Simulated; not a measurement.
# PBE against PBEsol: ferromagnetic cubic anti-perovskite Mn3GeN, uniaxial strain ε_zz = −3.76 %

Base system: Mn₃GeN in the anti-perovskite structure (space group Pm-3m, No. 221; a = 3.765 Å; ferromagnetic; a known nitride, modelled here in the ideal cubic cell with ferromagnetic order set at the start). Axes: x, y, z lie along the cube axes.

(Cell as relaxed with PBE.)

Levels (PAW): PBE (420 eV, without spin-orbit coupling); PBEsol (420 eV, no spin-orbit coupling).

Each level relaxes its own structure.

| base | PBE | PBEsol |
|---|---|---|
| volume per atom | 10.67 Å³ | 10.26 Å³ |
| lattice parameter a | 7.114 bohr | 7.023 bohr |
| band gap | zero | zero |
| largest site moment | 0.75 μB | 0.65 μB |

One thing is altered: the cell is compressed by 3.76 % along z with no lateral relaxation, atoms relaxed at fixed cell.

| quantity | PBE | PBEsol |
|---|---|---|
| largest site moment | 0.87 μB | … |
| energy relative to the base (free energy F) | +24 meV/atom | … |
| pressure (mean of the normal stresses, compression positive) | 10.4 GPa | … |

Q: Given the PBE results, estimate those of PBEsol.

A: 
- largest site moment, PBEsol: 0.78 μB
- energy relative to the base (free energy F), PBEsol: +26 meV/atom
- pressure (mean of the normal stresses, compression positive), PBEsol: 11.9 GPa

PBE's largest site moment lies 0.09 μB above PBEsol's; PBE's energy relative to the base lies 2.7 meV/atom below PBEsol's; PBE's pressure lies 1.5 GPa below PBEsol's. Neither level is exact; PBEsol is the comparison here, not a measurement.

Other magnetic orders, which the real material may have, were not ruled out. Without a gap, meshes like the base's 12×12×12 leave anisotropic stresses uncertain by several tenths of a GPa, and small strain energies with them. Stability against distortions was not tested.
